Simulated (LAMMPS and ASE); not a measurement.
Interatomic potentials scored against PBE on 6 thermal frames of Ge melt or glass, 64 atoms, from CHGNet MD at 1510 K and 0 GPa (started from the melt; by its diffusion the run was liquid).

Reference: DFT, PBE, plane waves, the unnamed code's soft norm-conserving pseudopotentials, run with the unnamed code at one k-point, whose own sampling error enters the misses (most for metals); rms force 0.80 eV/Å, static pressure 0.6 GPa, which carries the basis error of a finite cutoff. Potentials ran in LAMMPS and ASE. The frames were drawn by CHGNet 0.3.0, which favours it. The MPtrj networks were trained on PBE and PBE+U, and their training set holds relaxations of crystals, many of these compositions among them. Potentials trained on another functional, or fitted to measurement, also carry the gap between that and the reference.

- CHGNet r2SCAN: CHGNet transfer-learned on r2SCAN data
- SevenNet-l3i5: SevenNet-l3i5, trained on MPtrj
- SNAP Ge_Zuo_JPCA2020.snap: classical MD, LAMMPS pair style snap, file Ge_Zuo_JPCA2020.snap
- fitted Lennard-Jones: Lennard-Jones 12-6 pair potential, with sigma and epsilon fitted to these very forces
- SevenNet-0: SevenNet-0, trained on MPtrj
- SiCGe.tersoff-Si(D)-Ge: classical MD, LAMMPS pair style tersoff, file SiCGe.tersoff (SiCGe.tersoff-Si(D)-Ge)
- Ge.tersoff: classical MD, LAMMPS pair style tersoff, file Ge.tersoff
- CHGNet 0.3.0: CHGNet 0.3.0, trained on MPtrj (PBE and PBE+U)
- SNAP Ge_Zuo_JPCA2020.quadratic.snap: classical MD, LAMMPS pair style snap, file Ge_Zuo_JPCA2020.quadratic.snap

Question: Which of these can stand in for the reference forces here, and which do worse than predicting no force at all?

Answer: Best of all: SevenNet-l3i5, 24 % of the rms force. Best of those that run as cheap classical or fitted potentials: fitted Lennard-Jones, 38 %. Within 20 %: none. Worse than zero force: SiCGe.tersoff-Si(D)-Ge, Ge.tersoff. All, as per cent of the rms force: SevenNet-l3i5 24, SevenNet-0 25, fitted Lennard-Jones 38, SNAP Ge_Zuo_JPCA2020.quadratic.snap 38, CHGNet 0.3.0 41, SNAP Ge_Zuo_JPCA2020.snap 53, CHGNet r2SCAN 77, SiCGe.tersoff-Si(D)-Ge 266, Ge.tersoff 331.

Caution: the potential Ge.tersoff is fitted to germanene, a single layer, and not to bulk or liquid Ge.
